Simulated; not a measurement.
```xyz
28
Lattice="3.0078 0.0000 0.0000 0.0000 4.2536 0.0000 0.0000 0.0000 21.1405" Properties=species:S:1:pos:R:3 pbc="T T T"
Mg     0.0000     0.0000    -0.0156
O      0.0000     2.1268     0.0225
Mg     1.5039     2.1268     1.5036
O      1.5039     0.0000     1.4954
Mg     0.0000     0.0000     3.0006
O      0.0000     2.1268     3.0052
Mg     1.5039     2.1268     4.5084
O      1.5039     0.0000     4.5062
Mg     0.0000     0.0000     6.0106
O      0.0000     2.1268     6.0119
Mg     1.5039     2.1268     7.5158
O      1.5039     0.0000     7.5150
Mg     0.0000     0.0000     9.0190
O      0.0000     2.1268     9.0199
Mg     1.5039     2.1268    10.5242
O      1.5039     0.0000    10.5229
Mg     0.0000     0.0000    12.0264
O      0.0000     2.1268    12.0286
Mg     1.5039     2.1268    13.5342
O      1.5039     0.0000    13.5296
Mg     0.0000     0.0000    15.0313
O      0.0000     2.1268    15.0394
Mg     1.5039     2.1268    16.5505
O      1.5039     0.0000    16.5123
Zn     0.0000     0.0000    18.0697
O      0.0000     2.1268    18.0413
Zn     1.5039     2.1268    19.6057
O      1.5039     0.0000    19.6341
```

All values below come from PBE (plane waves to 420 eV, PAW). Spin–orbit coupling is left out; PBE gaps are too small against experiment. Its k-point mesh 8×6×1, Fermi–Dirac width 0.01 eV.

Problem. This cell holds two materials in layers. Name them, and give its gap.

Solution. A (110) superlattice of 12 layers of MgO and 2 of ZnO (both in the rock salt type), in-plane lattice that of MgO; the cell holds Mg12O14Zn2 (ZnO held in this type, which need not be the stable form).
The strain of bulk ZnO held on this lattice, in plane and along the normal is -1.76 %, then +1.70 % and the PBE gap of the superlattice over the mesh and listed points off it is 3.09 eV.
